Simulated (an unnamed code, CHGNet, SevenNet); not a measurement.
## Formation enthalpy of CaC2 (I4/mmm, No. 139; start mp-2482) at several levels of theory

No measured value is used here.

| level (code) | value (eV/atom) |
|---|---|
| CHGNet 0.3.0 (CHGNet) | -0.010 |
| CHGNet-r²SCAN (CHGNet) | -0.143 |
| SevenNet-l3i5 (SevenNet) | 0.015 |
| LDA (unnamed code) | 0.080 |
| PBE (unnamed code) | 0.013 |
| PBEsol (unnamed code) | 0.075 |

CHGNet 0.3.0, CHGNet-r²SCAN, SevenNet-l3i5, LDA, PBE, PBEsol: the relaxation could not lower the start's symmetry, so the cell can be a saddle point above a distorted one. CHGNet 0.3.0: the energies of CHGNet 0.3.0 hold corrections fitted to measured formation enthalpies. Each level is taken at its own relaxed cell. The unnamed code's density-functional and Hartree–Fock values are scalar-relativistic unless marked +SOC, with PAW data made under PBE.

Machine-learned potentials (CHGNet 0.3.0, CHGNet-r²SCAN, SevenNet-l3i5) are trained on DFT data, which may include these solids.

A start named mp-… is a Materials Project structure, which can be a computed phase never made.

The unnamed code is a program for electronic structure.
